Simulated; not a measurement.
Effective masses and thermopower of C (R-3m)

```yaml
crystal:
  lattice:
    - [0.02121, 1.76960, 1.76960]
    - [1.76960, 0.02121, 1.76960]
    - [1.76960, 1.76960, 0.02121]
  atoms:
    - { symbol: C, position: [0.00020, 0.00020, 0.00020] }
    - { symbol: C, position: [0.24980, 0.24980, 0.24980] }
```

Computed with PBE, rigid bands (plane waves, PAW, scalar-relativistic). Condition of this run: biaxial stress in (111) of 22 GPa (compression positive) (the target of the relaxation). Geometry: cell and atoms relaxed with PBEsol, then loaded as said.

* **band gap**: 4.18 eV
* **electron conductivity mass (300 K, dilute)**: 0.41 mₑ
* **hole conductivity mass (300 K, dilute)**: 0.47 mₑ
* **effective density of states N_c (300 K)**: 6.0e19 cm⁻³
* **effective density of states N_v (300 K)**: 2.4e19 cm⁻³
* **density-of-states mass, electrons**: 1.78 mₑ
* **density-of-states mass, holes**: 0.97 mₑ
* **Seebeck coefficient, n-type 1e19 cm⁻³, 300 K**: -369 μV/K
* **best n-type power factor at 300 K for τ = 10 fs (best axis; densities from 1e16 to 1e21 cm⁻³ tried, whether or not they can be reached)**: 24 μW/(cm·K²) at 3e20 cm⁻³
* **Seebeck coefficient, p-type 1e19 cm⁻³, 300 K**: 302 μV/K
* **best p-type power factor at 300 K for τ = 10 fs (best axis; densities from 1e16 to 1e21 cm⁻³ tried, whether or not they can be reached)**: 11.8 μW/(cm·K²) at 3e20 cm⁻³

Rigid bands; masses and Seebeck coefficients take one relaxation time τ for all states and one kind of carrier; polarons and phonon drag are left out. Spin-orbit coupling is left out. Geometry: cell and atoms relaxed with PBEsol.
